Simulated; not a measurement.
## As, element substitutions

The reference is As in the A7 type structure (space group R-3m, No. 166; a = 3.7458 Å, c = 9.7537 Å (hexagonal axes); layered).

Each row replaces one element on all its sites; cell and atoms are relaxed.

All numbers come from Kohn–Sham DFT with the PBEsol-D3(BJ) functional, run with PAW and 420 eV plane waves, no spin-orbit coupling, earlier PAW set.

```csv
change,volume per atom,space group
base,19.75 Å³,R-3m (No. 166)
As → Sb,28.19 Å³,R-3m (No. 166)
As → Ir,16.04 Å³,Pm-3m (No. 221)
As → P,13.83 Å³,R-3m (No. 166)
As → Se,20.94 Å³,Pm-3m (No. 221)
```

No phonon test of stability was made. As relaxed here, Ir is a hypothetical phase, not in the database extracts checked. For P in this form, whether it has been made was not checked. All final runs are without spin polarisation. This is not the structure that P has at room temperature and ambient pressure. Nor is the simple cubic cell that Se relaxed to: at ambient conditions, Se is trigonal, built of helical chains.
